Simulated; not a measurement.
SiC under load (space group P6_3mc), PBE with spin-orbit coupling, rigid bands. Condition of this run: hydrostatic pressure of -10 GPa (compression positive) (the target of the relaxation). Band gap 2.36 eV, N_c = 1.15e19 cm⁻³ and N_v = 6.15e19 cm⁻³ at 300 K, conductivity masses along z (a = (3.13, 0.00, 0.00) Å; b = (-1.56, 2.71, 0.00) Å; c = (0.00, 0.00, 5.13) Å) of 0.274 mₑ (electrons) and 1.47 mₑ (holes). Take k_BT = 0.02585 eV.

**Question.** A film of it is 5 nm thick, with its normal along the direction named. Estimate the confinement energies in an infinite well.

**Answer.** ħ²π²/(2m t²) = 0.376 eV·nm²/(m/mₑ × t²) gives 54.9 meV for electrons and 10.2 meV for holes, so the gap would widen to about 2.43 eV. Finite barriers and nonparabolic bands lower this, and with several valleys or bands the heaviest mass along the normal sets the lowest level, not this average.

**Question.** Find the intrinsic carrier density and the intrinsic Fermi level.

**Answer.** n_i = √(N_c N_v) exp(−E_g/2k_BT) = 2.66e19 × exp(−45.64) = 4.0e-1 cm⁻³. The level lies (k_BT/2) ln(N_v/N_c) = 22 meV from mid-gap (positive towards the conduction band). Each 0.1 eV added to the gap lowers n_i by a factor of 6.9.

**Question.** What thermal injection velocity √(2k_BT/πm) limits a ballistic channel along the direction named?

**Answer.** 1.03e7 cm/s for electrons and 4.44e6 cm/s for holes, a ratio of √(m_h/m_e) = 2.32, for dilute carriers.

Rigid bands with the computed gap; masses take one relaxation time for all states. Geometry: cell and atoms relaxed with PBEsol.
